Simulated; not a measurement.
Report: zincblende GaN (F-43m), biaxial stress in the (111) plane

Cell and atoms are relaxed with PBEsol to each stress (compression positive); bands and masses by r2SCAN with spin-orbit coupling, rigid bands (plane waves, PAW). Strains are changes of length against the unloaded cell.

```cif
data_GaN
_chemical_formula_sum 'Ga1 N1'
_space_group_name_H-M_alt 'P 1'
_space_group_IT_number 1
_cell_length_a 3.18065
_cell_length_b 3.18065
_cell_length_c 3.18065
_cell_angle_alpha 60.000
_cell_angle_beta 60.000
_cell_angle_gamma 60.000
loop_
_space_group_symop_operation_xyz
  'x, y, z'
loop_
_atom_site_label
_atom_site_type_symbol
_atom_site_fract_x
_atom_site_fract_y
_atom_site_fract_z
_atom_site_occupancy
Ga1 Ga 0.00000 0.00000 0.00000 1
N1 N 0.25000 0.25000 0.25000 1
```

```
stress (GPa)  strain [111] (%)  strain [1−10] (%)  gap (eV)  mean mₑ*
------------  ----------------  -----------------  --------  --------
-16.00                   -1.79               4.33     1.436     0.148
-8.00                    -0.85               1.96     1.836     0.168
-4.00                    -0.42               0.94     2.009     0.176
0                            0                  0     2.166     0.182
4.00                      0.40              -0.88     2.223     0.188
8.00                      0.79              -1.72     2.264     0.193
12.00                     1.16              -2.51     2.291     0.197
```

[111] is the normal of the loaded plane; [11−2] strains as [1−10]. Masses are conductivity masses at 300 K in electron masses, harmonic means over x, y and z.

Q: From the two loads next to zero, find the biaxial modulus and the ratio of out-of-plane to in-plane strain.

A: Between -4.00 and 4.00 GPa the strain along [1−10] changes by -1.82 % and that along [111] by 0.82 %. The modulus is 8.00/0.0182 = 440 GPa and the ratio of the strains 0.45 (PBEsol, atoms relaxed).

Q: Is the response still linear at the largest tension?

A: The modulus predicts 3.64 % at -16.00 GPa; the table has 4.33 %, so the crystal is softer there.

Q: How fast does the gap move on either side of zero load?

A: Under tension, (2.009 − 2.166) eV over -4.00 GPa = 39 meV/GPa, or about -17 eV per unit strain; under compression, (2.223 − 2.166) eV over 4.00 GPa = 14 meV/GPa, or about -6.5 eV per unit strain. The two slopes part by 25 meV/GPa; gaps are resolved to about 0.01 eV, which allows 5 meV/GPa, so they differ.

Masses are those of dilute carriers in rigid bands with one relaxation time, without polarons. Third decimals of gaps are kept for the arithmetic. Every relaxation keeps the zincblende phase (space group R3m under this load), so a transition, a distortion that breaks the symmetry or fracture can't show.

GaN (F-43m) is not the form stable at room temperature and pressure; it is a metastable, high-pressure, high- or low-temperature or hypothetical form.
